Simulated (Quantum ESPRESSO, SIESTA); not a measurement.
# Code comparison for NiO (P1, 4 atoms in the cell)

Self-consistent single point.

```xyz
4
Lattice="4.1800 2.0900 2.0900 2.0900 4.1800 2.0900 2.0900 2.0900 4.1800" Properties=species:S:1:pos:R:3 pbc="T T T"
Ni    -0.0109    -0.0537     0.0062
Ni     4.2016     4.1954     4.1275
O      2.0561     2.0927     2.1299
O      6.2933     6.3055     6.2764
```
Moments meant for the start (each program seeds them in its own way; μB, in the order of the atoms Ni Ni O O): 2.0 -2.0 0.0 0.0.

Shared settings, as Quantum ESPRESSO writes them: occupations = smearing; smearing = fermi-dirac; degauss = 0.0036749 Ry; nspin = 2; K_POINTS = automatic 5 5 5 0 0 0. Potentials and cutoffs stand in the table.

| code | model | pressure (GPa) | largest force (eV/Å) | gap on the mesh (eV) | cutoff |
|---|---|---|---|---|---|
| Quantum ESPRESSO | PBE+U, PSlibrary PAW (PBE) pseudopotentials | 13.22 | 0.733 | 3.014 | 55 Ry |
| SIESTA | GGA PBE+U, numerical atomic orbitals DZP, PseudoDojo PBE standard norm-conserving potentials (rewritten from UPF to PSML) | 6.52 | 0.800 | 3.156 | grid 400 Ry |

Size of the force on each atom (eV/Å): Sizes of forces hide their directions.

| code | Ni1 | Ni2 | O3 | O4 |
|---|---|---|---|---|
| Quantum ESPRESSO | 0.733 | 0.638 | 0.534 | 0.616 |
| SIESTA | 0.800 | 0.694 | 0.600 | 0.658 |

Hubbard term: ortho-atomic; U Ni1-3d 7; U Ni2-3d 7 eV.

Gaps are read on the mesh.

On Quantum ESPRESSO's run: the magnetic order is the one reached from the typed start; others were not searched systematically. With U or open f shells several self-consistent states can exist.

The spread over the programs that give each value: pressure within 6.70 GPa; largest force within 0.067 eV/Å; gap on the mesh within 0.142 eV.

SIESTA uses small atom-centred bases, whose incompleteness enters pressures, forces and empty levels differently from a plane-wave cutoff. The same U acts on different projectors in each program, which moves gaps, moments and pressures.

The starting cell has typed, rounded lattice constants, without a prior relaxation at this level. Its atoms were displaced at random from the sites of space group no. 225.

Left out of this page: unnamed code (with a known weakness of the program).
